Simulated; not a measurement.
Step 2 of the relaxation of N interstitial in bcc Mo, charge 0: positions (Å) and forces (eV/Å). Computed with PBE, PAW (plane waves to 420 eV). 4×4×4 shifted k-points, no spin polarisation. The relaxation began from host sites. No random moves were made, so the site's symmetry is held. Other starts of this defect can end lower.

```
55
Lattice="9.4825 0.0000 0.0000 0.0000 9.4825 0.0000 0.0000 0.0000 9.4825" Properties=species:S:1:pos:R:3:forces:R:3 pbc="T T T"
Mo    -0.0886    -0.0886     0.0000    0.8350    0.8350    0.0000
Mo     1.5804     1.5804     1.7718    0.0000    0.0000    4.6618
Mo    -0.0869    -0.0869     3.2227    0.8636    0.8636   -0.7724
Mo     1.5804     1.5804     4.7412    0.0000    0.0000    0.0000
Mo    -0.0869    -0.0869     6.2598    0.8636    0.8636    0.7724
Mo     1.5804     1.5804     7.7106    0.0000    0.0000   -4.6618
Mo    -0.0886     3.2494     0.0000    0.8350   -0.8350    0.0000
Mo     1.5804     4.7459     1.6307    0.0000    0.0930   -0.4400
Mo    -0.0869     3.2477     3.2227    0.8636   -0.8636   -0.7724
Mo     1.5804     4.7726     4.7412    0.0000   -0.1952    0.0000
Mo    -0.0869     3.2477     6.2598    0.8636   -0.8636    0.7724
Mo     1.5804     4.7459     7.8517    0.0000    0.0930    0.4400
Mo    -0.0070     6.3216     0.0000    0.1881    0.0000    0.0000
Mo     1.5804     7.8973     1.6307    0.0000   -0.0930   -0.4400
Mo    -0.0208     6.3216     3.1710    0.2606    0.0000   -0.1865
Mo     1.5804     7.8707     4.7412    0.0000    0.1952    0.0000
Mo    -0.0208     6.3216     6.3115    0.2606    0.0000    0.1865
Mo     1.5804     7.8973     7.8517    0.0000   -0.0930    0.4400
Mo     3.2494    -0.0886     0.0000   -0.8350    0.8350    0.0000
Mo     4.7459     1.5804     1.6307    0.0930    0.0000   -0.4400
Mo     3.2477    -0.0869     3.2227   -0.8636    0.8636   -0.7724
Mo     4.7726     1.5804     4.7412   -0.1952    0.0000    0.0000
Mo     3.2477    -0.0869     6.2598   -0.8636    0.8636    0.7724
Mo     4.7459     1.5804     7.8517    0.0930    0.0000    0.4400
Mo     3.2494     3.2494     0.0000   -0.8350   -0.8350    0.0000
Mo     4.7816     4.7816     1.5856   -0.4779   -0.4779   -0.1083
Mo     3.2477     3.2477     3.2227   -0.8636   -0.8636   -0.7724
Mo     4.7920     4.7920     4.7412   -0.4740   -0.4740    0.0000
Mo     3.2477     3.2477     6.2598   -0.8636   -0.8636    0.7724
Mo     4.7816     4.7816     7.8969   -0.4779   -0.4779    0.1083
Mo     3.1678     6.3216     0.0000   -0.1881    0.0000    0.0000
Mo     4.7816     7.8617     1.5856   -0.4779    0.4779   -0.1083
Mo     3.1816     6.3216     3.1710   -0.2606    0.0000   -0.1865
Mo     4.7920     7.8512     4.7412   -0.4740    0.4740    0.0000
Mo     3.1816     6.3216     6.3115   -0.2606    0.0000    0.1865
Mo     4.7816     7.8617     7.8969   -0.4779    0.4779    0.1083
Mo     6.3216    -0.0070     0.0000    0.0000    0.1881    0.0000
Mo     7.8973     1.5804     1.6307   -0.0930    0.0000   -0.4400
Mo     6.3216    -0.0208     3.1710    0.0000    0.2606   -0.1865
Mo     7.8707     1.5804     4.7412    0.1952    0.0000    0.0000
Mo     6.3216    -0.0208     6.3115    0.0000    0.2606    0.1865
Mo     7.8973     1.5804     7.8517   -0.0930    0.0000    0.4400
Mo     6.3216     3.1678     0.0000    0.0000   -0.1881    0.0000
Mo     7.8617     4.7816     1.5856    0.4779   -0.4779   -0.1083
Mo     6.3216     3.1816     3.1710    0.0000   -0.2606   -0.1865
Mo     7.8512     4.7920     4.7412    0.4740   -0.4740    0.0000
Mo     6.3216     3.1816     6.3115    0.0000   -0.2606    0.1865
Mo     7.8617     4.7816     7.8969    0.4779   -0.4779    0.1083
Mo     6.3216     6.3216     0.0000    0.0000    0.0000    0.0000
Mo     7.8617     7.8617     1.5856    0.4779    0.4779   -0.1083
Mo     6.3216     6.3216     3.1651    0.0000    0.0000   -0.1396
Mo     7.8512     7.8512     4.7412    0.4740    0.4740    0.0000
Mo     6.3216     6.3216     6.3173    0.0000    0.0000    0.1396
Mo     7.8617     7.8617     7.8969    0.4779    0.4779    0.1083
N      1.5804     1.5804     0.0000    0.0000    0.0000    0.0000
```

The cell's energy here lies 1.85 eV above the relaxed end, reached after 6 steps.
